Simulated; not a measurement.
B interstitial in hcp Ti. Calculation: PBE, PAW (plane waves to 420 eV).

The input as run:

Input:
```yaml
crystal:
  lattice:
    - [8.81591145, 0.0, 0.0]
    - [0.0, 10.1797377, 0.0]
    - [0.0, 0.0, 9.30305716]
  atoms:
    - { symbol: Ti, position: [-0.0006728103, 0.1670792193, 0.1260006095] }
    - { symbol: Ti, position: [-0.0000188884, 0.3334107262, 0.3732348527] }
    - { symbol: Ti, position: [0.1649051259, 0.084648749, 0.3760132756] }
    - { symbol: Ti, position: [0.1667296127, 0.418033617, 0.1254913502] }
    - { symbol: Ti, position: [-0.0040520289, 0.1688289928, 0.6217648319] }
    - { symbol: Ti, position: [-0.0010353473, 0.3341328566, 0.8737510796] }
    - { symbol: Ti, position: [0.1620056227, 0.0858233204, 0.862573812] }
    - { symbol: Ti, position: [0.1646473411, 0.4159989997, 0.6248628329] }
    - { symbol: Ti, position: [-0.0010353473, 0.6658671434, 0.1262489204] }
    - { symbol: Ti, position: [-0.0040520289, 0.8311710072, 0.3782351681] }
    - { symbol: Ti, position: [0.1646473411, 0.5840010003, 0.3751371671] }
    - { symbol: Ti, position: [0.1620056227, 0.9141766796, 0.137426188] }
    - { symbol: Ti, position: [-0.0000188884, 0.6665892738, 0.6267651473] }
    - { symbol: Ti, position: [-0.0006728103, 0.8329207807, 0.8739993905] }
    - { symbol: Ti, position: [0.1667296127, 0.581966383, 0.8745086498] }
    - { symbol: Ti, position: [0.1649051259, 0.915351251, 0.6239867244] }
    - { symbol: Ti, position: [0.3333333333, 0.1719509478, 0.136552244] }
    - { symbol: Ti, position: [0.3333333333, 0.3390057961, 0.376912533] }
    - { symbol: Ti, position: [0.5017615407, 0.084648749, 0.3760132756] }
    - { symbol: Ti, position: [0.4999370539, 0.418033617, 0.1254913502] }
    - { symbol: Ti, position: [0.3333333333, 0.1688441561, 0.6230385959] }
    - { symbol: Ti, position: [0.3333333333, 0.3341545385, 0.872749427] }
    - { symbol: Ti, position: [0.504661044, 0.0858233204, 0.862573812] }
    - { symbol: Ti, position: [0.5020193256, 0.4159989997, 0.6248628329] }
    - { symbol: Ti, position: [0.3333333333, 0.6658454615, 0.127250573] }
    - { symbol: Ti, position: [0.3333333333, 0.8311558439, 0.3769614041] }
    - { symbol: Ti, position: [0.5020193256, 0.5840010003, 0.3751371671] }
    - { symbol: Ti, position: [0.504661044, 0.9141766796, 0.137426188] }
    - { symbol: Ti, position: [0.3333333333, 0.6609942039, 0.623087467] }
    - { symbol: Ti, position: [0.3333333333, 0.8280490522, 0.863447756] }
    - { symbol: Ti, position: [0.4999370539, 0.581966383, 0.8745086498] }
    - { symbol: Ti, position: [0.5017615407, 0.915351251, 0.6239867244] }
    - { symbol: Ti, position: [0.6673394769, 0.1670792193, 0.1260006095] }
    - { symbol: Ti, position: [0.6666855551, 0.3334107262, 0.3732348527] }
    - { symbol: Ti, position: [0.8333333333, 0.0810306326, 0.3726198878] }
    - { symbol: Ti, position: [0.8333333333, 0.4165130477, 0.1252357677] }
    - { symbol: Ti, position: [0.6707186956, 0.1688289928, 0.6217648319] }
    - { symbol: Ti, position: [0.667702014, 0.3341328566, 0.8737510796] }
    - { symbol: Ti, position: [0.8333333333, 0.0853368178, 0.874235539] }
    - { symbol: Ti, position: [0.8333333333, 0.4178228692, 0.6243598037] }
    - { symbol: Ti, position: [0.667702014, 0.6658671434, 0.1262489204] }
    - { symbol: Ti, position: [0.6707186956, 0.8311710072, 0.3782351681] }
    - { symbol: Ti, position: [0.8333333333, 0.5821771308, 0.3756401963] }
    - { symbol: Ti, position: [0.8333333333, 0.9146631822, 0.125764461] }
    - { symbol: Ti, position: [0.6666855551, 0.6665892738, 0.6267651473] }
    - { symbol: Ti, position: [0.6673394769, 0.8329207807, 0.8739993905] }
    - { symbol: Ti, position: [0.8333333333, 0.5834869523, 0.8747642323] }
    - { symbol: Ti, position: [0.8333333333, 0.9189693674, 0.6273801122] }
    - { symbol: B, position: [0.3333333333, 0.0, 0.0] }
  host:
    repeats: [3, 2, 2]
    atoms:
      - { symbol: Ti, position: [0.0, 0.3333333, 0.25] }
      - { symbol: Ti, position: [0.0, 0.6666667, 0.75] }
      - { symbol: Ti, position: [0.5, 0.1666667, 0.75] }
      - { symbol: Ti, position: [0.5, 0.8333333, 0.25] }
basis:
  ecutwfc: 420
  ecutrho_ratio: 4
  xc_grid: 2
kpoints:
  mp_grid: { grid: [4, 4, 4], shift: [0.5, 0.5, 0.5] }
hamiltonian:
  xc: pbe
  dispersion: none
  pseudopotentials: { kind: paw }
scf:
  n_extra_bands: 68
  occupations: { method: fermi_dirac, width: 0.05 }
checkpoint:
  read: qp0m0.run
  write: qp0m0.mesh.run
  write_every: 1000
  write_wavefunctions: false
output:
  forces: true
  eigenvalues: true
  eigenstates:
    kpoints:
      - [0.0, 0.0, 0.0]
    e_range: [-1.0, 1.0]
    localisation: true
```

Output (later SCF tables left out, long numbers rounded):

```
WARN dft: RAYON_NUM_THREADS=4 ignored (pool sized by the plan → 4); use --threads N
Pseudopotentials: kind: paw
Pseudopotential: Ti, paw, valence charge 12
Pseudopotential: B, paw, valence charge 3
Functional definition: PBE
Crystal: 49 atoms, lattice volume = 834.890 Å³
Basis set: ecut = 420 eV, 16353 PW (Γ), exchange–correlation on 120×144×128 points (8 copies of the dense FFT grid, shifted against one another)
Bands: 358, of which v1, the nominal top of the filled ones, is band 290 counted from 1 (289 counted from 0)
Symmetry: 4 space group operations
Space group: P2/m (ITA 10), of the structure as read, at distance tolerance 9.4e-5 Å
k-points: 16 of 64
Initial density: read from a saved state, or passed on in memory by an earlier SCF of this step, an earlier step, the calling program or the single point that …
Stability of the state it starts from, as read at its close in the unpolarized treatment …
Initial wavefunctions: pseudopotential atomic-orbital guess
Eigensolver: davidson
Functional: x = pbe(κ = 0.804, μ = 0.219515), c = pbe(β = 0.066725)
iter 1 solved again at ethr=4.40e-7 eV; its pass at ethr=3.10e-3 eV (dr2=2.55e-3 eV) is discarded
SCF iter   1: F=—  HF=-120140.414366 eV  |F-HF|=—  |Δ(HF+E_count)|=         —  Δρ=1.88e-6  dr2=3.69e-8  ethr=4.40e-7  ⟨swp⟩=3.3  Hψ=35709  notcnv=0
all-band conjugate gradients solve this SCF's bands
preconditioner: auto → Kerker (q_TF=auto, 2.567 Å⁻¹)
SCF iter   2: F=—  HF=-120140.414750 eV  |F-HF|=—  |Δ(HF+E_count)|=   3.84e-4  Δρ=8.97e-7  dr2=8.07e-9  ethr=6.37e-12  ⟨swp⟩=7.1  Hψ=26368  notcnv=0
SCF iter   3: F=-120140.414750 eV  HF=-120140.414750 eV  |F-HF|=7.42e-10  |Δ(HF+E_count)|=   1.14e-9  Δρ=4.87e-7  dr2=2.39e-9  ethr=1.39e-12  ⟨swp⟩=1.0  Hψ=11520  notcnv=0
SCF 1 converged in 3 iterations: F = -120140.414750 eV  dr2 = 2.39e-9
NSCF: frozen V_eff on 1 k-points
SCF converged after 3 iterations
Free energy (F): -120140.414750 eV
Harris-Foulkes:  -120140.414750 eV  (|F-HF|=7.42e-10)
Internal energy: -120140.030424 eV  (E = F + TS)
E sigma→0 (E₀):  -120140.222587 eV
Entropy (-TS):   -0.384326 eV (-7.843 meV/atom)
Fermi energy:    13.402383 eV
--- Per-component energies (eV) ---
  E_band       = -7494.883791
  E_kinetic    = 13131.895608
  E_local      = -38958.198006  (includes V_loc(G=0)·N_el)
  E_nonlocal   = 396.821065
  E_hartree    = 16017.564283
  E_xc         = -4714.705344
  E_vxc        = -5896.690878  (∫ρ·V_xc dr)
  E_paw        = -50361.991491  (= ΣΔE_a)
  E_vpaw       = -8203.845103  (= ΣTr[D̂ρ^β])
  E_aug_tail   = 0.005639  (compensation charges beyond the density's cutoff)
  E_ewald      = -55651.422178
  E_smearing   = -0.384326  (= −TS)
  E_closure    = -0.000000  (closes the sum)
  Σ components = -120140.414750   (vs F -120140.414750, Δ=0.00e0)
  [band-id]    e_kinetic+e_local+e_nonlocal+2·e_hartree+e_vxc+e_vpaw+e_augmentation_tail = -7494.883109   (vs E_band -7494.883791, Δ=6.82e-4)
--- Forces (eV/Å), atoms counted from 1 ---
  atom   1  Ti    -0.00100957     0.00016975    -0.00001776
  atom   2  Ti    -0.00004721     0.00236134     0.00300946
  atom   3  Ti    -0.00184678     0.00246942    -0.00448729
  atom   4  Ti     0.00084267     0.00228066     0.00035656
  atom   5  Ti    -0.00003749    -0.00088573     0.00426304
  atom   6  Ti    -0.00193507     0.00059163     0.00108340
  atom   7  Ti     0.00521784    -0.00413222     0.00135039
  atom   8  Ti     0.00073339     0.00143230    -0.00031778
  atom   9  Ti    -0.00193507    -0.00059163    -0.00108340
  atom  10  Ti    -0.00003749     0.00088573    -0.00426304
  atom  11  Ti     0.00073339    -0.00143230     0.00031778
  atom  12  Ti     0.00521784     0.00413222    -0.00135039
  atom  13  Ti    -0.00004721    -0.00236134    -0.00300946
  atom  14  Ti    -0.00100957    -0.00016975     0.00001776
  atom  15  Ti     0.00084267    -0.00228066    -0.00035656
  atom  16  Ti    -0.00184678    -0.00246942     0.00448729
  atom  17  Ti    -0.00000000    -0.00155922     0.00654409
  atom  18  Ti    -0.00000000    -0.00323943    -0.00179269
  atom  19  Ti     0.00184678     0.00246942    -0.00448729
  atom  20  Ti    -0.00084267     0.00228066     0.00035656
  atom  21  Ti    -0.00000000     0.00458772     0.00314278
  atom  22  Ti    -0.00000000     0.00530565    -0.00235137
  atom  23  Ti    -0.00521784    -0.00413222     0.00135039
  atom  24  Ti    -0.00073339     0.00143230    -0.00031778
  atom  25  Ti     0.00000000    -0.00530565     0.00235137
  atom  26  Ti     0.00000000    -0.00458772    -0.00314278
  atom  27  Ti    -0.00073339    -0.00143230     0.00031778
  atom  28  Ti    -0.00521784     0.00413222    -0.00135039
  atom  29  Ti     0.00000000     0.00323943     0.00179269
  atom  30  Ti     0.00000000     0.00155922    -0.00654409
  atom  31  Ti    -0.00084267    -0.00228066    -0.00035656
  atom  32  Ti     0.00184678    -0.00246942     0.00448729
  atom  33  Ti     0.00100957     0.00016975    -0.00001776
  atom  34  Ti     0.00004721     0.00236134     0.00300946
  atom  35  Ti     0.00000000     0.00241266     0.00192504
  atom  36  Ti     0.00000000    -0.00195243    -0.00321774
  atom  37  Ti     0.00003749    -0.00088573     0.00426304
  atom  38  Ti     0.00193507     0.00059163     0.00108340
  atom  39  Ti     0.00000000     0.00332680    -0.00141283
  atom  40  Ti     0.00000000     0.00144374    -0.00131493
  atom  41  Ti     0.00193507    -0.00059163    -0.00108340
  atom  42  Ti     0.00003749     0.00088573    -0.00426304
  atom  43  Ti    -0.00000000    -0.00144374     0.00131493
  atom  44  Ti    -0.00000000    -0.00332680     0.00141283
  atom  45  Ti     0.00004721    -0.00236134    -0.00300946
  atom  46  Ti     0.00100957    -0.00016975     0.00001776
  atom  47  Ti    -0.00000000     0.00195243     0.00321774
  atom  48  Ti    -0.00000000    -0.00241266    -0.00192504
  atom  49  B     -0.00000000     0.00000000     0.00000000
  max |Σ_I F_I| component: 1.73e-18 eV/Å
--- Band table (eV; the first three rows and the last of 16) ---
  k-point 0: bands = [bands 279 to 300 of 358] ["12.9169", "12.9224", "12.9626", "13.0121", "13.0250", "13.0711", "13.1100", "13.1503", "13.1943", "13.2052", "13.2732", "13.3311", "13.3594", "13.4069", "13.5184", "13.5909", "13.6091", "13.6355", "13.6529", "13.6671", "13.7072", "13.7237"]
  k-point 1: bands = [bands 279 to 300 of 358] ["12.9150", "12.9550", "12.9736", "13.0052", "13.0475", "13.1283", "13.2013", "13.2295", "13.3042", "13.3320", "13.3655", "13.4394", "13.4479", "13.5000", "13.5679", "13.5805", "13.6284", "13.6357", "13.6546", "13.6754", "13.7012", "13.7262"]
  k-point 2: bands = [bands 279 to 300 of 358] ["12.9161", "12.9363", "12.9710", "13.0225", "13.0567", "13.1318", "13.2081", "13.2257", "13.3039", "13.3331", "13.3820", "13.4273", "13.4643", "13.4895", "13.5596", "13.5882", "13.6233", "13.6502", "13.6565", "13.6728", "13.7196", "13.7258"]
  k-point 15: bands = [bands 279 to 300 of 358] ["13.0100", "13.0363", "13.0561", "13.0725", "13.1032", "13.1731", "13.1936", "13.2439", "13.2757", "13.2960", "13.3088", "13.3543", "13.4059", "13.4192", "13.4466", "13.5151", "13.5503", "13.5704", "13.6148", "13.6470", "13.6582", "13.6968"]
```
